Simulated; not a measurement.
Starting structure for a constructed model of the (110) surface of bcc Nb, a pseudomorphic layer of Si in the host's stacking (bottom of the slab: a bare face, its two planes held).

```
CELL_PARAMETERS angstrom
      2.86732     0.00000     0.00000
     -0.95577     2.70334     0.00000
      0.00000     0.00000    30.50000
ATOMIC_POSITIONS crystal
  Nb 0.50000 0.50000 0.26967
  Nb 0.00000 0.00000 0.34643
  Nb 0.50000 0.50000 0.42319
  Nb 0.00000 0.00000 0.49995
  Nb 0.50000 0.50000 0.57671
  Nb 0.00000 0.00000 0.65346
  Si 0.50000 0.50000 0.73033
```

Computed with PBE (plane waves to 420 eV, PAW).

Set-up: 7 atoms, 14.1 Å thick at the start; mesh 14x14x1; 0.1 eV smearing; dipole correction on; 2 atoms held, the rest relaxed; symmetry of the start imposed; no spin, no spin-orbit, no U. Held atoms (counted from 1): 1, 2.

### Question
Which atoms move most when this structure relaxes, how far, and what energy is gained?

### Answer
the energy falls by 0.13 eV. It is one candidate, not shown to be the stable structure of the face. Moves over a fifth of the largest (Å, atoms counted from 1):

```tsv
atom	Δx	Δy	Δz
Si7	0.00	0.00	-0.26
```

Path of the relaxation:

```tsv
step	E − E_final (eV)	largest force component (eV/Å)
1	0.128	0.877
2	0.021	0.574
3	0.007	0.178
4	0.000	0.007
5	0.000	0.007
```
